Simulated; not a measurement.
Start of a relaxation of ZrSe2 on ZrSe2 on ZrSe2 on ZrSe2 (ZrSe2 octahedral (1T); facing atoms over hollows or bridges):

```yaml
crystal:
  lattice:
    - [3.75505, 0.00000, 0.00000]
    - [-1.87752, 3.25197, 0.00000]
    - [0.00000, 0.00000, 39.94000]
  atoms:
    - { symbol: Se, position: [0.66667, 0.33333, 0.22534] }
    - { symbol: Zr, position: [0.00000, 0.00000, 0.26490] }
    - { symbol: Se, position: [0.33333, 0.66667, 0.30446] }
    - { symbol: Se, position: [0.66667, 0.33333, 0.38207] }
    - { symbol: Zr, position: [0.00000, 0.00000, 0.42163] }
    - { symbol: Se, position: [0.33333, 0.66667, 0.46119] }
    - { symbol: Se, position: [0.66667, 0.33333, 0.53881] }
    - { symbol: Zr, position: [0.00000, 0.00000, 0.57837] }
    - { symbol: Se, position: [0.33333, 0.66667, 0.61793] }
    - { symbol: Se, position: [0.66667, 0.33333, 0.69554] }
    - { symbol: Zr, position: [0.00000, 0.00000, 0.73510] }
    - { symbol: Se, position: [0.33333, 0.66667, 0.77466] }
```

Method: PBE+D3(BJ) (plane waves to 420 eV, PAW). Spin–orbit coupling is left out. Its k-point mesh 9×9×1, Fermi–Dirac width 0.01 eV. A dipole correction is on.

Held fixed: the whole cell; free forces relaxed under 0.012 eV/Å.

What does it relax into, and how much energy is released?

The energy falls by 0.049 eV, and the end has space group P-3m1, which the start had and the run cannot lower; the largest move of an atom within the cell is 0.355 Å (Se10).

```yaml
crystal:
  lattice:
    - [3.75505, 0.00000, 0.00000]
    - [-1.87752, 3.25197, 0.00000]
    - [0.00000, 0.00000, 39.94000]
  atoms:
    - { symbol: Se, position: [0.66667, 0.33333, 0.23365] }
    - { symbol: Zr, position: [0.00000, 0.00000, 0.27355] }
    - { symbol: Se, position: [0.33333, 0.66667, 0.31335] }
    - { symbol: Se, position: [0.66667, 0.33333, 0.38486] }
    - { symbol: Zr, position: [0.00000, 0.00000, 0.42465] }
    - { symbol: Se, position: [0.33333, 0.66667, 0.46443] }
    - { symbol: Se, position: [0.66667, 0.33333, 0.53557] }
    - { symbol: Zr, position: [0.00000, 0.00000, 0.57535] }
    - { symbol: Se, position: [0.33333, 0.66667, 0.61514] }
    - { symbol: Se, position: [0.66667, 0.33333, 0.68665] }
    - { symbol: Zr, position: [0.00000, 0.00000, 0.72645] }
    - { symbol: Se, position: [0.33333, 0.66667, 0.76635] }
```
